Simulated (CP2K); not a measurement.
Input and output of a self-consistent single point for SiRu (P2_13, 8 atoms in the cell) (CP2K).

Method: CP2K with PBE, GPW, DZVP-MOLOPT-SR-GTH basis, GTH-PBE potentials (GTH_POTENTIALS).

The change in words: lattice scaled by 0.98. Reference geometry:
```
SiRu
1.0
    4.79853     0.00000     0.00000
    0.00000     4.79853     0.00000
    0.00000     0.00000     4.79853
Si Ru
4 4
Direct
  0.16242   0.33758   0.66242
  0.33758   0.66242   0.16242
  0.66242   0.16242   0.33758
  0.83758   0.83758   0.83758
  0.87059   0.62941   0.37059
  0.62941   0.37059   0.87059
  0.37059   0.87059   0.62941
  0.12941   0.12941   0.12941
```

Reference input (self-consistent single point, DFT PBE, GPW, DZVP-MOLOPT-SR-GTH basis, GTH-PBE potentials (GTH_POTENTIALS)): CUTOFF = 500 Ry; REL_CUTOFF = 40 Ry; SMEAR/METHOD = FERMI_DIRAC; ELECTRONIC_TEMPERATURE = 232.09 K; KPOINTS/SCHEME = MONKHORST-PACK 6 6 6; GAMMA_CENTERED = T; XC_FUNCTIONAL = PBE; Si/BASIS_SET = DZVP-MOLOPT-SR-GTH-q4; Si/POTENTIAL = GTH-PBE-q4; Ru/BASIS_SET = DZVP-MOLOPT-SR-GTH-q16; Ru/POTENTIAL = GTH-PBE-q16; METHOD = GPW. This run's input differs from it in these lines:

```diff
@@ -64,5 +64,5 @@
     &CELL
-      A 4.79853400 0.00000000 0.00000000
-      B 0.00000000 4.79853400 0.00000000
-      C 0.00000000 0.00000000 4.79853400
+      A 4.70256300 0.00000000 0.00000000
+      B 0.00000000 4.70256300 0.00000000
+      C 0.00000000 0.00000000 4.70256300
       PERIODIC XYZ
```

The program printed (abridged):

```
 SCF WAVEFUNCTION OPTIMIZATION

  Step     Update method      Time    Convergence         Total energy    Change
     1 NoMix/Diag. 0.20E+00      -     1.12350116      -397.3568324281 -3.97E+02
     2 Broy./Diag. 0.20E+00      -     0.04599841      -401.6762848278 -4.32E+00
     3 Broy./Diag. 0.20E+00      -     0.05495222      -398.0337079809  3.64E+00
     4 Broy./Diag. 0.20E+00      -     0.03765299      -394.9026793604  3.13E+00
     5 Broy./Diag. 0.20E+00      -     0.00622824      -395.0149442799 -1.12E-01
     6 Broy./Diag. 0.20E+00      -     0.00188992      -394.7847669906  2.30E-01
   [... 2 lines left out ...]
     9 Broy./Diag. 0.20E+00      -     0.00005569      -394.7759199318 -4.37E-03
    10 Broy./Diag. 0.20E+00      -     0.00000666      -394.7736533707  2.27E-03
    11 Broy./Diag. 0.20E+00      -     0.00001301      -394.7738981990 -2.45E-04
    12 Broy./Diag. 0.20E+00      -     0.00000079      -394.7736897289  2.08E-04
  *** SCF run converged in    12 steps ***

  Overlap energy of the core charge distribution:               0.00000000003914
  Self energy of the core charge distribution:               -712.81119477407856
  Core Hamiltonian energy:                                    166.54490613639075
  Hartree energy:                                             197.33002442474719
  Exchange-correlation energy:                                -45.83742303032209
  Electronic entropic energy:                                  -0.00000248562524
  Fermi energy:                                                 0.54938585020965

  Total energy:                                              -394.77368972885756
  Total energy (extrapolated to T->0):                       -394.77368848604493

   [... lines left out ...]

 STRESS| Analytical stress tensor [bar]
 STRESS|                        x                   y                   z
 STRESS|      x        6.09487740961E+04  -2.12477458044E-01  -1.77684099785E-01
 STRESS|      y       -2.12477458044E-01   6.09483763880E+04   9.84655927173E-02
 STRESS|      z       -1.77684099785E-01   9.84655927173E-02   6.09488124445E+04
 STRESS| 1/3 Trace                                             6.09486543095E+04
```

The run converged in 12 iterations. Against the reference run the free energy falls by 6.8 meV/atom, the pressure goes from -8.00 to 6.09 GPa, the largest force goes from 0.261 to 0.114 eV/Å and the gap on the mesh goes from 0.261 to 0.281 eV.

The starting cell comes from a database of computed structures (which also holds hypothetical and non-ambient phases and stackings), without a prior relaxation at this level. Its lattice was rescaled by a random factor within 2.5 % of one. For this run, on top of that: lattice scaled by 0.98. Spin polarisation is off. Values carry the incompleteness of an atom-centred basis. With a pressure of about 6 GPa the cell is away from its equilibrium volume at this level.

Cost on one core of a shared machine: roughly 2 min.
